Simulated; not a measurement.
**BeTe with two functionals, uniaxial stress, 8 GPa tension along z**

The reference is BeTe in the zinc blende structure (space group F-43m, No. 216; a = 5.664 Å). Axes: x, y, z lie along the cube axes.

(Cell as relaxed with PBE.)

Levels (PAW): PBE (420 eV, without spin-orbit coupling); PBEsol (420 eV, without spin-orbit coupling).

Each level relaxes its own structure.

```
base                      PBE    PBEsol
-------------------  --------  --------
volume per atom      22.71 Å³  22.00 Å³
lattice parameter a   5.664 Å   5.604 Å
band gap              2.03 eV   1.84 eV
```

One thing is altered: uniaxial stress, 8 GPa tension along z; all other stress components relax to zero.

```csv
quantity,PBE,PBEsol
"valence-band top at Γ (three highest levels, from the VBM)","0.00, 0.00, -0.72 eV","0.00, 0.00, -0.73 eV"
"valley order (the lowest conduction-band minima on the path, energy above the VBM, named in the base's zone)",X along [010] 1.69 eV; L along [111] 2.31 eV; X along [001] 2.45 eV; Γ 2.98 eV,X along [010] 1.49 eV; X along [001] 2.26 eV; L along [111] 2.32 eV
"strain response (xx, yy, zz)","(−2.13, −2.13, +10.02) %","(−2.21, −2.21, +9.77) %"
electron mass,"0.28 mₑ along x, 2.4 mₑ along y, 0.29 mₑ along z (at X)","0.27 mₑ along x, 1.6 mₑ along y, 0.28 mₑ along z (at X)"
```

They order the valleys differently. Neither level is exact; PBEsol is the comparison here, not a measurement.

Spin-orbit coupling, missing from the scalar runs, can matter with Te. Effective masses come from finite differences of ±0.01 Å⁻¹. Stability under load was not tested beyond the relaxation.
